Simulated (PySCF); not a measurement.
PySCF 2.14.0, DF-MP2 (frozen core)/cc-pvdz, df: Si(Et)2(OEt)2 (CCO[Si](CC)(CC)OCC), 31 atoms. The geometry is a generated start, not checked to be a minimum at this level.

| Quantity | Result |
|---|---|
| task | df-mp2 |
| basis | cc-pvdz |
| two-electron scheme | density fitting |
| frozen core | true |
| mf.init_guess | minao (default) |
| mf.DIIS | CDIIS (default) |
| mf.diis_space | 8 (default) |
| mf.conv_tol | 1e-09 (default) |
| basis functions (reference run) | 258 |

On 4 threads, 1 BLAS thread. Build: conda-forge: OpenMP (GNU), OpenBLAS with its own threads, libcint, Libxc. Single runs; times are not shown.

Values of mol.max_memory tried: 8000 MB, 4000 MB, 2000 MB, 1000 MB, 500 MB, 300 MB, 200 MB.

Problem. Which of these memory settings still run, and by which path?

Solution. It runs down to 200 MB, the lowest tried, with the same result. At 8000 MB: fitted integrals in memory. From 300 MB down: fitted integrals in a file.

```json
[
 {"mol.max_memory": "8000 MB", "path": "fitted integrals in memory", "peak memory": "0.78 GiB"},
 {"mol.max_memory": "4000 MB", "path": "fitted integrals in memory", "peak memory": "0.78 GiB"},
 {"mol.max_memory": "2000 MB", "path": "fitted integrals in memory", "peak memory": "0.78 GiB"},
 {"mol.max_memory": "1000 MB", "path": "fitted integrals in memory", "peak memory": "0.62 GiB"},
 {"mol.max_memory": "500 MB", "path": "fitted integrals in memory", "peak memory": "0.48 GiB"},
 {"mol.max_memory": "300 MB", "path": "fitted integrals in a file", "peak memory": "0.26 GiB"},
 {"mol.max_memory": "200 MB", "path": "fitted integrals in a file", "peak memory": "0.18 GiB"}
]
```

Peak memory is the kernel's count for the largest process, libraries included and scratch files not. The peak passes the setting at 500 MB: it is no hard cap.
